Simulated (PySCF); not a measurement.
PySCF 2.14.0, WB97X/def2-svp: Al(H)(Me)2(PH3) (P.[CH3][AlH][CH3]), 14 atoms. The geometry is a generated start, not checked to be a minimum at this level.

```
Property                                  Result
-------------------------------  ---------------
task                                      energy
method                                     wb97x
basis                                   def2-svp
mol.max_memory                           7000 MB
mf.init_guess                    minao (default)
mf.DIIS                          CDIIS (default)
mf.diis_space                        8 (default)
mf.conv_tol                      1e-09 (default)
mf.grids.level                       3 (default)
basis functions (reference run)              114
grid points (reference run)               164680
```

```xyz
14

Al    -0.3899    -0.1918     0.5599
H     -1.2439    -1.4607     0.1533
C      1.1999    -0.6195     1.6888
H      1.0523    -1.5848     2.1930
H      1.3680     0.1172     2.4859
H      2.1518    -0.7055     1.1484
C     -1.2896     1.5724     0.3227
H     -1.7611     1.9592     1.2335
H     -2.0919     1.5126    -0.4258
H     -0.6132     2.3619    -0.0257
P      0.4169    -0.4433    -1.8647
H      0.8925    -1.7439    -1.9351
H      1.0746    -0.0317    -3.0206
H     -0.7664    -0.7421    -2.5135
```

The reference run uses exact four-centre integrals. Single runs; times are not shown.

Settings tried, all else as in the reference:
- density fitting, auxbasis = autoaux
- density fitting, auxbasis = def2-universal-jfit
- COSX exchange (sgx_fit, pjs) with fitted J, mf.with_df.grids_level_i = 1, mf.with_df.grids_level_f = 1
- density fitting of J alone, exact K
- COSX exchange (sgx_fit, pjs) with fitted J, mf.with_df.grids_level_i = 1, mf.with_df.grids_level_f = 3
- COSX exchange (sgx_fit, pjs) with fitted J, mf.with_df.grids_level_i = 1, mf.with_df.grids_level_f = 4
- COSX exchange (sgx_fit, pjs) with fitted J, mf.with_df.grids_level_i = 1, mf.with_df.grids_level_f = 2 (default)
- density fitting

Q: Sort the settings: which keep to the reference within 0.10 meV/atom in energy, and which don't?

A: Within it: density fitting, auxbasis = autoaux. Outside: density fitting; COSX exchange (sgx_fit, pjs) with fitted J, mf.with_df.grids_level_i = 1, mf.with_df.grids_level_f = 2 (default); COSX exchange (sgx_fit, pjs) with fitted J, mf.with_df.grids_level_i = 1, mf.with_df.grids_level_f = 1; COSX exchange (sgx_fit, pjs) with fitted J, mf.with_df.grids_level_i = 1, mf.with_df.grids_level_f = 4; density fitting of J alone, exact K; COSX exchange (sgx_fit, pjs) with fitted J, mf.with_df.grids_level_i = 1, mf.with_df.grids_level_f = 3; density fitting, auxbasis = def2-universal-jfit.

```
setting                                                                                                           energy against the reference
----------------------------------------------------------------------------------------------------------------  ----------------------------
density fitting, auxbasis = autoaux                                                                                            −0.062 meV/atom
density fitting                                                                                                                 −0.27 meV/atom
COSX exchange (sgx_fit, pjs) with fitted J, mf.with_df.grids_level_i = 1, mf.with_df.grids_level_f = 2 (default)                −0.31 meV/atom
COSX exchange (sgx_fit, pjs) with fitted J, mf.with_df.grids_level_i = 1, mf.with_df.grids_level_f = 1                          −0.31 meV/atom
COSX exchange (sgx_fit, pjs) with fitted J, mf.with_df.grids_level_i = 1, mf.with_df.grids_level_f = 4                          −0.32 meV/atom
density fitting of J alone, exact K                                                                                             −0.32 meV/atom
COSX exchange (sgx_fit, pjs) with fitted J, mf.with_df.grids_level_i = 1, mf.with_df.grids_level_f = 3                          −0.32 meV/atom
density fitting, auxbasis = def2-universal-jfit                                                                                 +1000 meV/atom
```

Total energies are compared; such shifts often cancel in part in energy differences. sgx_fit (COSX, pjs=True) fits J as well, so its difference is the sum of the grid's shift in exchange and the fit's in Coulomb. def2-universal-jfit is made for Coulomb alone and misses functions that exchange needs. Also tried and not ranked: density fitting, auxbasis = def2-universal-jkfit (same energy as a listed run). The tolerance is a choice made for this comparison.
